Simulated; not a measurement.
A 109-atom cell of Al interstitial started as a split pair with Al in fcc Al, charge 0, off equilibrium (a step of a relaxation). Level of theory: PBE, PAW (plane waves to 420 eV). 4×4×4 shifted k-points, no spin polarisation. The relaxation began from host sites. No random moves were made, so the site's symmetry is held. Other starts of this defect can end lower.

```
109
Lattice="12.126 0.000 0.000 0.000 12.126 0.000 0.000 0.000 12.126" Properties=species:S:1:pos:R:3 pbc="T T T"
Al     0.000     1.991     1.991
Al     2.131     0.000     2.177
Al     2.131     2.177     0.000
Al     0.000     0.000     4.050
Al     0.000     2.023     6.063
Al     2.022     0.000     6.063
Al     2.026     2.034     4.054
Al     0.000     0.000     8.076
Al     0.000     1.991    10.135
Al     2.131     0.000     9.949
Al     2.026     2.034     8.072
Al     0.000     4.050     0.000
Al     0.000     6.063     2.023
Al     2.026     4.054     2.034
Al     2.022     6.063     0.000
Al     0.000     4.037     4.037
Al     0.000     6.063     6.063
Al     2.017     4.043     6.063
Al     2.017     6.063     4.043
Al     0.000     4.037     8.089
Al     0.000     6.063    10.103
Al     2.026     4.054    10.092
Al     2.017     6.063     8.083
Al     0.000     8.076     0.000
Al     0.000    10.135     1.991
Al     2.026     8.072     2.034
Al     2.131     9.949     0.000
Al     0.000     8.089     4.037
Al     0.000    10.103     6.063
Al     2.017     8.083     6.063
Al     2.026    10.092     4.054
Al     0.000     8.089     8.089
Al     0.000    10.135    10.135
Al     2.026     8.072    10.092
Al     2.026    10.092     8.072
Al     4.081     0.000     0.000
Al     4.078     2.041     2.041
Al     6.063     0.000     2.036
Al     6.063     2.036     0.000
Al     4.066     0.000     4.069
Al     4.045     2.029     6.063
Al     6.063     0.000     6.063
Al     6.063     2.025     4.054
Al     4.066     0.000     8.057
Al     4.078     2.041    10.085
Al     6.063     0.000    10.090
Al     6.063     2.025     8.072
Al     4.066     4.069     0.000
Al     4.045     6.063     2.029
Al     6.063     4.054     2.025
Al     6.063     6.063     0.000
Al     4.042     4.045     4.045
Al     4.035     6.063     6.063
Al     6.063     4.042     6.063
Al     6.063     6.063     4.042
Al     4.042     4.045     8.081
Al     4.045     6.063    10.097
Al     6.063     4.054    10.101
Al     6.063     6.063     8.084
Al     4.066     8.057     0.000
Al     4.078    10.085     2.041
Al     6.063     8.072     2.025
Al     6.063    10.090     0.000
Al     4.042     8.081     4.045
Al     4.045    10.097     6.063
Al     6.063     8.084     6.063
Al     6.063    10.101     4.054
Al     4.042     8.081     8.081
Al     4.078    10.085    10.085
Al     6.063     8.072    10.101
Al     6.063    10.101     8.072
Al     8.045     0.000     0.000
Al     8.048     2.041     2.041
Al     9.995     0.000     2.177
Al     9.995     2.177     0.000
Al     8.059     0.000     4.069
Al     8.081     2.029     6.063
Al    10.104     0.000     6.063
Al    10.100     2.034     4.054
Al     8.059     0.000     8.057
Al     8.048     2.041    10.085
Al     9.995     0.000     9.949
Al    10.100     2.034     8.072
Al     8.059     4.069     0.000
Al     8.081     6.063     2.029
Al    10.100     4.054     2.034
Al    10.104     6.063     0.000
Al     8.084     4.045     4.045
Al     8.091     6.063     6.063
Al    10.109     4.043     6.063
Al    10.109     6.063     4.043
Al     8.084     4.045     8.081
Al     8.081     6.063    10.097
Al    10.100     4.054    10.092
Al    10.109     6.063     8.083
Al     8.059     8.057     0.000
Al     8.048    10.085     2.041
Al    10.100     8.072     2.034
Al     9.995     9.949     0.000
Al     8.084     8.081     4.045
Al     8.081    10.097     6.063
Al    10.109     8.083     6.063
Al    10.100    10.092     4.054
Al     8.084     8.081     8.081
Al     8.048    10.085    10.085
Al    10.100     8.072    10.092
Al    10.100    10.092     8.072
Al    -1.225     0.000     0.000
Al     1.225     0.000     0.000
```

Task: Which atoms (counted from 1) feel the largest forces, and how much energy is released by the end of this relaxation?

Result: 
```
atom      Fx    Fy    Fz  size (eV/Å)
-----  -----  ----  ----  -----------
Al109  -2.07  0.00  0.00         2.07
Al108   2.07  0.00  0.00         2.07
```
Relaxation lowers the energy by 0.96 eV.
